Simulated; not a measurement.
GaN (P6_3mc), PBE with spin-orbit coupling, rigid bands: Condition of this run: uniaxial stress along c of -16 GPa (compression positive) (the target of the relaxation). band gap 1.46 eV, N_c = 1.56e18 cm⁻³ and N_v = 7.19e19 cm⁻³ at 300 K, conductivity masses along z (a = (3.16, 0.00, 0.00) Å; b = (-1.58, 2.73, 0.00) Å; c = (0.00, 0.00, 5.43) Å) of 0.136 mₑ (electrons) and 2.32 mₑ (holes). Take k_BT = 0.02585 eV.

### Question
Find the intrinsic carrier density and the intrinsic Fermi level.

### Answer
n_i = √(N_c N_v) exp(−E_g/2k_BT) = 1.06e19 × exp(−28.24) = 5.8e6 cm⁻³. The level lies (k_BT/2) ln(N_v/N_c) = 50 meV from mid-gap (positive towards the conduction band). Each 0.1 eV added to the gap lowers n_i by a factor of 6.9.

### Question
What thermal injection velocity √(2k_BT/πm) limits a ballistic channel along the direction named?

### Answer
1.46e7 cm/s for electrons and 3.53e6 cm/s for holes, a ratio of √(m_h/m_e) = 4.13, for dilute carriers.

### Question
What built-in voltage has an abrupt junction with N_A = 1e16 and N_D = 1e17 cm⁻³, all dopants ionised?

### Answer
V_bi = E_g/e − (k_BT/e) ln(N_c N_v/(N_A N_D)) = 1.46 − 0.02585 × 11.63 = 1.16 V. It follows the computed gap one for one.

Rigid, parabolic bands with the computed gap; masses take one relaxation time for all states. Geometry: cell and atoms relaxed with PBEsol.
